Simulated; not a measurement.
Consider a 32-atom cell of Zn(Sn,Si)P2 started in the chalcopyrite structure, site fractions Sn 0.500, Si 0.500, short-range order 0.00 among the nearest mixed sites of the first mixed sublattice (0 is random, a negative value favours unlike neighbours), space group P2_1 at the end. Its start:

```
CELL_PARAMETERS angstrom
     11.13522     0.00000    -0.00297
      0.00000     5.56734     0.00000
     -0.00293     0.00000    11.00615
ATOMIC_POSITIONS crystal
  Zn 0.01226 0.00361 0.99599
  Zn 0.48689 0.99568 0.00412
  Zn 0.25421 0.49740 0.49616
  Zn 0.74579 0.50212 0.50448
  Zn 0.01311 0.49568 0.24588
  Zn 0.48774 0.50361 0.25401
  Zn 0.24579 0.99740 0.75384
  Zn 0.75421 0.00212 0.74552
  Sn 0.00459 0.99623 0.50415
  Si 0.49439 0.00160 0.49576
  Si 0.24606 0.49914 0.00432
  Sn 0.75343 0.49666 0.99584
  Si 0.25394 0.99914 0.24568
  Sn 0.74657 0.99666 0.25416
  Sn 0.49541 0.49623 0.74585
  Si 0.00561 0.50160 0.75424
  P  0.12964 0.28024 0.63708
  P  0.62378 0.22004 0.61133
  P  0.36152 0.74487 0.12516
  P  0.89301 0.75548 0.12452
  P  0.35789 0.25275 0.88874
  P  0.89174 0.24234 0.86140
  P  0.60826 0.74234 0.38860
  P  0.14211 0.75275 0.36126
  P  0.13848 0.24487 0.12484
  P  0.60699 0.25548 0.12548
  P  0.37036 0.78024 0.61292
  P  0.87622 0.72004 0.63867
  P  0.87794 0.28419 0.37539
  P  0.37200 0.22765 0.37288
  P  0.12800 0.72765 0.87712
  P  0.62206 0.78419 0.87461
```

Method: PBE (plane waves to 420 eV, PAW). No spin–orbit coupling. Its k-point mesh 2×4×2, Fermi–Dirac width 0.01 eV.

Problem. Predict the alloy's volume, bond lengths and gap.

Solution. 
* **volume per atom**: 21.21 Å³
* **P–Zn bonds (within 1.22 times the sum of covalent radii)**: 2.394 Å on average, from 2.367 to 2.426 (32)
* **P–Sn bonds (within 1.22 times the sum of covalent radii)**: 2.526 Å on average, from 2.505 to 2.546 (16)
* **P–Si bonds (within 1.22 times the sum of covalent radii)**: 2.291 Å on average, from 2.270 to 2.315 (16)
* **PBE gap over the mesh and listed points off it**: 1.28 eV
